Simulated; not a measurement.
# (Ru,Ta): Ru₃Ta

A 16-atom cell of (Ru,Ta) started in the hexagonal close-packed structure, site fractions Ru 0.750, Ta 0.250, short-range order -0.06 among the nearest mixed sites of the first mixed sublattice (0 is random, a negative value favours unlike neighbours), space group P1 at the end.

Computed with PBE (plane waves to 420 eV, PAW). No spin–orbit coupling; the runs are not spin-polarised. Its k-point mesh 6×6×6, Fermi–Dirac width 0.05 eV.

| Quantity | Value |
|---|---|
| volume per atom | 14.88 Å³ |
| Ru–Ru bonds (within 1.22 times the sum of covalent radii) | 2.750 Å on average, from 2.626 to 2.856 (53) |
| Ru–Ta pairs (within 1.22 times the sum of covalent radii, which takes in some second neighbours, so the average is longer than that of the nearest-neighbour contacts) | 2.902 Å on average, from 2.611 to 3.845 (44) |
| Ta–Ta pairs (within 1.22 times the sum of covalent radii, again with some second neighbours) | 3.252 Å on average, from 2.846 to 3.974 (8) |

```xyz
16
Lattice="-0.0006 -4.8058 -4.4570 0.0217 4.8044 -4.4541 5.5481 0.0136 4.4418" Properties=species:S:1:pos:R:3 pbc="T T T"
Ru     1.4375    -0.7943    -3.3579
Ta     5.5808     1.5994     1.0219
Ru     5.5744    -3.2025     1.1534
Ta     4.2027    -0.9357     0.9958
Ru     2.7824     1.6080    -3.2972
Ru     2.8249    -3.2107    -3.3584
Ta     1.3767     4.0941    -3.3737
Ru     4.1556    -0.8104    -3.3037
Ru     2.7435    -1.5753    -1.1943
Ru     1.4169     0.8211    -1.1073
Ru     1.3622     0.7851    -5.5542
Ru     0.0160     3.2600    -5.6089
Ru     4.1651     0.8179    -1.2092
Ta     4.0957    -3.9707    -0.9496
Ru     2.7730     3.1947    -1.0317
Ru     0.0464    -1.5839    -5.5792
```
